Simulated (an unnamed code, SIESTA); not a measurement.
An unnamed-code input for a self-consistent single point of Sr3In (Fm-3m, 4 atoms in the cell) (DFT, PBEsol with spin-orbit coupling, plane waves, PAW files made with PBE):

Unnamed-code input:
```yaml
# Sr3In
crystal:
  lattice:
    - [0.000000, 4.334445, 4.334445]
    - [4.334445, 0.000000, 4.334445]
    - [4.334445, 4.334445, 0.000000]
  atoms:
    - { symbol: Sr, position_ang: [6.501667, 6.501667, 6.501667] }
    - { symbol: Sr, position_ang: [2.167222, 2.167222, 2.167222] }
    - { symbol: Sr, position_ang: [4.334445, 4.334445, 4.334445] }
    - { symbol: In, position_ang: [0.000000, 0.000000, 0.000000] }
basis:
  ecutwfc: 30.9 Ry
kpoints:
  mp_grid:
    grid: [7, 7, 7]
hamiltonian:
  xc: pbesol
  pseudopotentials:
    paw: { folder: ./paw }
    kind: paw_fr
magnetization:
  noncollinear: true
  spin_orbit: true
scf:
  occupations:
    method: fermi_dirac
    width: 0.0073 Ry
output:
  forces: true
  eigenvalues: true
  stress: true
```

Translate this input to SIESTA.

This is the input that was run; spellings and numerical settings could be chosen otherwise.

```
# files in the folder: Sr.psml In.psml (PseudoDojo PBEsol fully relativistic)
SystemName  Sr3In
SystemLabel siesta

NumberOfAtoms                4
NumberOfSpecies              2
%block ChemicalSpeciesLabel
  1 38 Sr
  2 49 In
%endblock ChemicalSpeciesLabel
LatticeConstant              6.129831 Ang
%block LatticeVectors
     0.000000000    0.707106770    0.707106770
     0.707106770    0.000000000    0.707106770
     0.707106770    0.707106770    0.000000000
%endblock LatticeVectors
AtomicCoordinatesFormat      Ang
%block AtomicCoordinatesAndAtomicSpecies
     6.501667500    6.501667500    6.501667500  1
     2.167222500    2.167222500    2.167222500  1
     4.334445000    4.334445000    4.334445000  1
     0.000000000    0.000000000    0.000000000  2
%endblock AtomicCoordinatesAndAtomicSpecies

XC.functional                GGA
XC.authors                   PBEsol
PAO.BasisSize                DZP
PAO.EnergyShift              0.005 Ry
MeshCutoff                   350 Ry
%block kgrid.MonkhorstPack
    7   0   0  0.0
    0   7   0  0.0
    0   0   7  0.0
%endblock kgrid.MonkhorstPack
OccupationFunction           FD
ElectronicTemperature        1160.45 K
Spin                         spin-orbit
%block DM.InitSpin
  1 0.00 0.00 0.00
  2 0.00 0.00 0.00
  3 0.00 0.00 0.00
  4 0.00 0.00 0.00
%endblock DM.InitSpin

MaxSCFIterations             150
SCF.Mixer.Method             Pulay
SCF.Mixer.Weight             0.25
SCF.Mixer.History            6
SCF.DM.Tolerance             1.0E-04
Diag.ParallelOverK           true
WriteForces                  true
Charge.Mulliken              end
```

Basis settings and potentials, where a program has them, do not carry over. This input uses DFT, GGA PBEsol with spin-orbit coupling, numerical atomic orbitals DZP, PseudoDojo PBEsol fully relativistic norm-conserving potentials (rewritten from UPF to PSML). The width in Ry is rounded to four decimals. Both were run without starting moments, and the net moment stayed at 0.00 μB/atom in each. This doesn't test for magnetism: without a starting moment, the unnamed code holds the magnetic part of the exchange–correlation potential at zero, and SIESTA was started from zero moments.

On SIESTA: the starting cell comes from a database of computed structures (which also holds hypothetical and non-ambient phases and stackings), without a prior relaxation at this level. Values carry the incompleteness of an atom-centred basis. With a pressure of about 5 GPa the cell is away from its equilibrium volume at this level.

On the unnamed code: the starting cell comes from a database of computed structures (which also holds hypothetical and non-ambient phases and stackings), without a prior relaxation at this level.
